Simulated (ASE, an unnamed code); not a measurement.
A thermal frame of CaF2 (fluorite type), cell Ca32F64, started from the crystal [in the CHGNet run: it stayed crystalline; mean temperature 290 K (target 300 K); density 3.00 g/cm³, volume +6 % from the start crystal's], from MD with the machine-learned potential CHGNet 0.3.0 in ASE at 300 K. All values below come from PBE (plane waves, PAW; the unnamed code).

| Item | Result |
|---|---|
| plane-wave cutoff | 420 eV |
| k-points | Γ only |
| Fermi-Dirac width | 0.026 eV |
| spin | not polarised; no spin-orbit coupling |

A check of the k-sampling: on the last frame of the same run a denser mesh moved the PBE forces by 0.001 eV/Å rms, the static pressure by -0.02 GPa and the free energy by -1 meV/atom.

```xyz
96
Lattice="11.1416 0.0000 0.0000 0.0000 11.1416 0.0000 0.0000 0.0000 11.1416" Properties=species:S:1:pos:R:3 pbc="T T T"
Ca     0.0118     0.1701     0.1184
F      1.4449     4.4584     4.2661
F      1.1204     1.7950     4.1612
Ca    -0.2018     3.0728     2.7566
F      1.1824     1.7270     1.3972
F      1.5129     4.5125     1.6041
Ca     2.5429     0.3114     2.8623
F      4.2509     4.2861     1.3996
F      3.8750     1.5816     1.5203
Ca     2.6925     3.2176    -0.0218
F      4.0165     1.6400     4.2413
F      4.0532     4.4377     4.2078
Ca    -0.2667     0.3420     5.5018
F      1.3409     4.5320     9.7716
F      1.4449     1.7006     9.8939
Ca    -0.1407     3.0659     8.3413
F      1.2643     1.7736     7.0885
F      1.2100     4.5293     7.0212
Ca     2.6734     0.3920     8.4202
F      4.1751     4.3651     6.9829
F      4.0206     1.7463     6.9981
Ca     2.7328     3.2230     5.6462
F      3.9831     1.5052     9.7671
F      3.9873     4.3307     9.6554
Ca    -0.2146     5.7902    -0.0928
F      1.2386    10.0008     4.1603
F      1.2920     7.1953     4.2054
Ca    -0.2620     8.5162     2.8104
F      1.0869     7.0927     1.6040
F      1.0781    10.0354     1.5854
Ca     2.7399     5.9393     2.9188
F      3.8689    10.0512     1.3918
F      4.0475     7.2672     1.5663
Ca     2.5743     8.6706     0.0661
F      4.0510     7.3516     4.2002
F      4.1337     9.9758     4.1745
Ca    -0.0731     5.8210     5.5357
F      1.3041    10.0613     9.8606
F      1.1129     7.1817     9.8192
Ca    -0.3386     8.7137     8.3368
F      1.1754     7.2378     6.9292
F      1.0621    10.1062     7.0453
Ca     2.5919     5.9225     8.3272
F      4.0125     9.9813     7.0139
F      4.0911     7.3706     7.0593
Ca     2.5381     8.7568     5.5339
F      3.9379     7.0552     9.8743
F      4.1816     9.8277     9.8209
Ca     5.2816     0.1762    -0.0904
F      6.8415     4.2750     4.1638
F      6.7926     1.3873     4.2927
Ca     5.4559     3.0469     2.8154
F      6.7661     1.7150     1.4910
F      7.0101     4.5732     1.3654
Ca     8.0977     0.2264     2.6792
F      9.7873     4.4042     1.2127
F      9.4514     1.7295     1.5246
Ca     8.2679     3.0787     0.0529
F      9.4945     1.6557     4.0602
F      9.6673     4.5281     3.8528
Ca     5.3860     0.0621     5.5781
F      6.8200     4.5423     9.8434
F      6.7985     1.5282     9.8774
Ca     5.5376     2.9455     8.3602
F      6.7556     1.3711     7.0168
F      6.7993     4.2244     6.9037
Ca     8.1423     0.1939     8.5051
F      9.5755     4.3538     6.8191
F      9.6000     1.6112     7.0863
Ca     8.1641     2.9365     5.4890
F      9.8482     1.6893     9.8620
F      9.6681     4.3771     9.6281
Ca     5.3078     5.8408     0.1035
F      6.7756     9.8594     4.2185
F      6.7728     6.8860     4.1367
Ca     5.5755     8.6800     2.7345
F      6.8706     7.4191     1.2211
F      6.7686    10.0289     1.1777
Ca     8.2729     5.7405     2.7955
F      9.4561     9.8966     1.2651
F      9.6849     7.2293     1.2447
Ca     8.2224     8.6320    -0.1996
F      9.5403     7.2513     4.0962
F      9.4838     9.9918     4.2205
Ca     5.5296     5.6913     5.4691
F      6.8692     9.8538     9.4948
F      6.8835     7.2815     9.7121
Ca     5.5459     8.3805     8.3092
F      6.8494     7.1888     6.8897
F      6.7452     9.8902     6.8145
Ca     8.2840     5.8295     8.3440
F      9.4519    10.0047     7.0057
F      9.5439     7.1606     6.9183
Ca     8.2355     8.6094     5.5906
F      9.4319     7.1791     9.5421
F      9.6269    10.0232     9.7830
```

Problem. Give the forces on all atoms (eV/Å), the static pressure (no kinetic part), the Kohn-Sham gap at the supercell's Γ point.

Solution. 
| atom | Fx Fy Fz |
|---|---|
| Ca1 | -0.668 0.967 -0.431 |
| F2 | -0.713 0.339 0.244 |
| F3 | -0.007 -0.575 0.372 |
| Ca4 | 0.952 -0.194 -0.410 |
| F5 | -0.250 -0.244 0.164 |
| F6 | -0.280 -0.393 -0.621 |
| Ca7 | 0.462 0.364 -0.129 |
| F8 | -0.045 0.583 -0.195 |
| F9 | 0.484 0.255 -0.424 |
| Ca10 | -0.332 -0.782 0.557 |
| F11 | -0.124 0.120 0.032 |
| F12 | 0.501 0.234 -0.169 |
| Ca13 | 0.244 -0.043 0.412 |
| F14 | -0.412 -0.144 0.065 |
| F15 | -0.446 -0.027 -0.289 |
| Ca16 | 0.258 -0.384 0.141 |
| F17 | 0.002 -0.165 -0.379 |
| F18 | 0.162 0.028 -0.096 |
| Ca19 | -0.354 -0.485 -0.590 |
| F20 | -0.314 0.704 -0.118 |
| F21 | 0.040 -0.345 0.168 |
| Ca22 | -0.174 -1.010 0.022 |
| F23 | 0.793 0.439 0.201 |
| F24 | 0.440 0.132 0.191 |
| Ca25 | 0.618 0.403 0.336 |
| F26 | -0.313 0.245 0.445 |
| F27 | -0.343 0.305 0.347 |
| Ca28 | 0.233 0.181 -0.434 |
| F29 | 0.579 0.533 -0.555 |
| F30 | 0.306 -0.306 -0.324 |
| Ca31 | -0.537 -0.253 -0.170 |
| F32 | 0.124 -0.195 0.021 |
| F33 | 0.021 -0.168 -0.582 |
| Ca34 | 0.229 -0.468 -0.012 |
| F35 | 0.088 -0.360 0.351 |
| F36 | -0.663 0.138 -0.203 |
| Ca37 | -0.078 -0.037 0.032 |
| F38 | 0.041 -0.232 -0.020 |
| F39 | 0.106 0.616 -0.209 |
| Ca40 | 0.813 -0.354 -0.183 |
| F41 | 0.093 0.279 0.126 |
| F42 | 0.113 -0.055 -0.291 |
| Ca43 | 0.260 -0.096 0.200 |
| F44 | -0.490 0.388 -0.058 |
| F45 | -0.719 -0.985 -0.373 |
| Ca46 | 0.725 -0.452 0.453 |
| F47 | -0.014 0.220 0.058 |
| F48 | -0.465 -0.081 -0.082 |
| Ca49 | 0.097 0.095 0.692 |
| F50 | 0.261 -0.205 -0.094 |
| F51 | 0.163 0.564 -0.336 |
| Ca52 | -0.491 -0.900 0.029 |
| F53 | -0.089 0.048 -0.154 |
| F54 | -0.274 -0.259 0.191 |
| Ca55 | 0.146 -0.037 0.172 |
| F56 | -0.301 -0.103 0.130 |
| F57 | 0.188 -0.306 -0.392 |
| Ca58 | -0.071 -0.210 -0.201 |
| F59 | 0.150 0.060 0.692 |
| F60 | 0.271 -0.356 1.184 |
| Ca61 | -0.061 0.566 0.296 |
| F62 | 0.072 -0.446 -0.358 |
| F63 | 0.264 0.334 -0.160 |
| Ca64 | -0.566 0.153 -0.069 |
| F65 | 0.265 0.632 0.329 |
| F66 | 0.362 0.193 0.074 |
| Ca67 | 0.371 0.426 -0.853 |
| F68 | 0.067 0.140 -0.210 |
| F69 | -0.126 0.023 -0.489 |
| Ca70 | -0.028 -0.399 0.582 |
| F71 | -0.581 -0.177 0.097 |
| F72 | -0.336 0.372 0.078 |
| Ca73 | 0.798 0.114 -0.409 |
| F74 | 0.398 -0.199 -0.689 |
| F75 | 0.396 0.728 -0.510 |
| Ca76 | -0.762 -0.430 0.017 |
| F77 | -0.294 -0.523 0.562 |
| F78 | -0.194 0.384 0.364 |
| Ca79 | -0.353 0.996 -0.804 |
| F80 | 0.354 0.539 0.619 |
| F81 | -0.502 -0.234 0.025 |
| Ca82 | -0.235 -0.296 0.796 |
| F83 | 0.052 -0.193 0.306 |
| F84 | 0.428 0.229 -0.218 |
| Ca85 | -0.535 0.388 0.800 |
| F86 | 0.019 0.388 0.493 |
| F87 | -0.433 -0.747 -0.204 |
| Ca88 | -0.520 1.088 0.043 |
| F89 | 0.153 -0.640 -0.023 |
| F90 | 0.221 -0.330 0.402 |
| Ca91 | -0.830 -0.660 -0.468 |
| F92 | 0.150 -0.084 -0.035 |
| F93 | 0.352 0.157 -0.236 |
| Ca94 | -0.480 -0.053 -0.012 |
| F95 | 0.940 0.456 0.607 |
| F96 | 0.177 0.074 -0.243 |
- static pressure (no kinetic part): -0.73 GPa
- Kohn-Sham gap at the supercell's Γ point: 6.50 eV
